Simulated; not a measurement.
Consider this model of liquid or glassy (it is in mid-quench) carbon (C64). The frame is taken from the quench, at a set temperature of 2025 K (mean kinetic temperature of the ramp that ends there 2276 K), run with the CHGNet potential and a short-range wall. The volume is set by the preparation, not predicted. It is a model cell: composition and starting density were chosen by hand, and all elements were melted together. The stretch lasted under a few ps.

```
C
1.0
    8.41779     0.00000     0.00000
    0.00000     8.41779     0.00000
    0.00000     0.00000     8.41779
C
64
Direct
  0.32908   0.05523   0.55725
  0.87875   0.00991   0.43829
  0.91748   0.89339   0.30844
  0.76200   0.78813   0.50818
  0.87123   0.64918   0.91130
  0.95752   0.23332   0.57522
  0.45232   0.59914   0.70941
  0.28034   0.16607   0.26446
  0.85205   0.90895   0.57694
  0.10872   0.15752   0.19803
  0.51758   0.45457   0.29337
  0.02348   0.39061   0.58937
  0.42095   0.43457   0.74563
  0.55184   0.95858   0.18490
  0.73575   0.05470   0.92332
  0.36286   0.51327   0.18071
  0.42404   0.61121   0.06980
  0.24149   0.82235   0.04303
  0.44149   0.47331   0.44784
  0.58683   0.31795   0.96012
  0.38563   0.21659   0.13442
  0.86151   0.21095   0.71524
  0.19079   0.95795   0.96209
  0.75370   0.87639   0.96352
  0.82257   0.45433   0.25688
  0.27607   0.32690   0.66986
  0.62614   0.16506   0.99952
  0.41837   0.36293   0.91864
  0.25515   0.01304   0.82979
  0.92949   0.46594   0.72778
  0.31159   0.87136   0.72094
  0.50015   0.84849   0.47095
  0.02413   0.89087   0.20365
  0.13389   0.77820   0.16495
  0.07888   0.62926   0.24202
  0.87534   0.80472   0.86298
  0.60264   0.71548   0.51620
  0.33098   0.71537   0.96643
  0.18463   0.39974   0.54077
  0.33797   0.35399   0.06202
  0.08181   0.03435   0.11213
  0.62745   0.64360   0.08251
  0.83031   0.74512   0.35743
  0.62747   0.83038   0.08232
  0.71515   0.41269   0.90564
  0.27570   0.43374   0.41185
  0.37106   0.08785   0.39774
  0.97818   0.55115   0.83247
  0.26575   0.14996   0.68987
  0.97832   0.13237   0.46694
  0.46600   0.95504   0.33564
  0.38644   0.89769   0.58852
  0.72193   0.56480   0.94132
  0.89851   0.31600   0.24295
  0.81998   0.06832   0.78257
  0.65501   0.48016   0.22730
  0.90448   0.60293   0.27458
  0.52183   0.57312   0.55205
  0.23140   0.55979   0.29032
  0.52304   0.09128   0.11045
  0.98760   0.19617   0.30508
  0.82347   0.35371   0.79556
  0.89366   0.91668   0.74481
  0.35748   0.71475   0.80149
```

These are PBE, scalar-relativistic without spin-orbit coupling (plane waves to 420 eV, PAW) values and carry that method's errors. Sampling: one k-point at (1/4, 1/4, 1/4); Fermi-Dirac width 0.1 eV; no spin polarisation.

### Question
What static pressure (without the ions' kinetic part) does the frame have on this sampling and cutoff?

### Answer
7.02 GPa

### Question
List the forces that the calculation returns.

### Answer

| atom | Fx | Fy | Fz |
|---|---|---|---|
| C1 | -0.23 | 3.02 | -0.25 |
| C2 | 3.08 | -3.49 | 0.99 |
| C3 | -6.75 | -1.08 | 6.65 |
| C4 | -1.18 | -4.88 | -1.12 |
| C5 | 0.56 | -3.23 | -1.81 |
| C6 | -0.77 | 6.75 | 7.82 |
| C7 | -2.03 | -1.90 | 0.92 |
| C8 | 1.70 | 1.18 | -1.19 |
| C9 | -0.92 | -0.99 | 0.18 |
| C10 | 3.37 | 2.99 | 4.36 |
| C11 | -4.08 | 1.36 | 1.11 |
| C12 | -2.41 | -0.91 | 0.66 |
| C13 | -5.20 | -3.48 | 3.51 |
| C14 | -0.91 | -5.51 | 1.38 |
| C15 | -0.43 | -1.78 | 1.32 |
| C16 | -0.32 | -1.44 | 1.58 |
| C17 | 3.77 | 3.13 | -3.62 |
| C18 | -3.22 | -0.83 | 0.09 |
| C19 | 2.88 | -1.73 | -3.35 |
| C20 | -0.82 | 0.33 | -2.72 |
| C21 | 0.03 | -5.49 | 4.96 |
| C22 | -1.13 | -0.10 | 0.04 |
| C23 | -2.16 | 2.98 | 5.97 |
| C24 | -4.11 | 5.53 | 2.77 |
| C25 | -0.58 | 0.53 | 0.18 |
| C26 | 3.00 | 0.65 | 1.64 |
| C27 | 0.75 | -4.54 | -0.21 |
| C28 | 4.07 | 2.70 | -2.27 |
| C29 | 1.21 | 0.40 | -7.42 |
| C30 | 1.60 | -6.58 | -9.03 |
| C31 | 1.07 | -4.07 | 7.41 |
| C32 | -1.92 | -0.54 | 0.39 |
| C33 | 3.98 | 4.59 | -6.38 |
| C34 | -2.11 | -2.79 | 0.54 |
| C35 | 3.36 | -0.40 | -0.28 |
| C36 | -4.15 | 1.91 | 2.79 |
| C37 | 1.31 | 2.91 | -1.56 |
| C38 | 3.66 | -4.17 | -0.84 |
| C39 | 0.81 | -0.69 | 1.59 |
| C40 | -0.71 | 0.14 | -0.08 |
| C41 | 1.03 | -4.68 | -5.51 |
| C42 | -4.05 | -1.98 | -1.24 |
| C43 | 3.91 | 0.39 | -1.88 |
| C44 | 4.46 | -1.57 | -0.37 |
| C45 | -0.64 | -2.58 | -1.34 |
| C46 | -2.15 | 3.98 | 1.75 |
| C47 | -2.32 | -0.77 | -3.03 |
| C48 | 3.81 | 7.09 | 6.21 |
| C49 | 0.73 | -2.22 | 0.58 |
| C50 | -0.69 | -1.95 | -7.27 |
| C51 | 2.76 | -0.42 | 1.02 |
| C52 | 0.15 | 2.41 | -2.47 |
| C53 | 0.87 | 6.18 | 4.10 |
| C54 | 0.89 | -2.03 | 1.67 |
| C55 | 1.16 | 0.05 | 1.12 |
| C56 | 1.80 | 2.57 | -1.88 |
| C57 | 0.87 | 2.05 | 2.15 |
| C58 | -2.29 | 0.92 | 1.39 |
| C59 | -2.14 | -4.07 | -0.31 |
| C60 | -1.66 | 8.51 | -3.25 |
| C61 | -0.99 | 4.14 | -1.27 |
| C62 | -0.08 | -0.48 | -1.77 |
| C63 | -0.50 | 1.18 | -3.53 |
| C64 | 0.97 | 2.80 | -1.58 |
(forces in eV/Å)
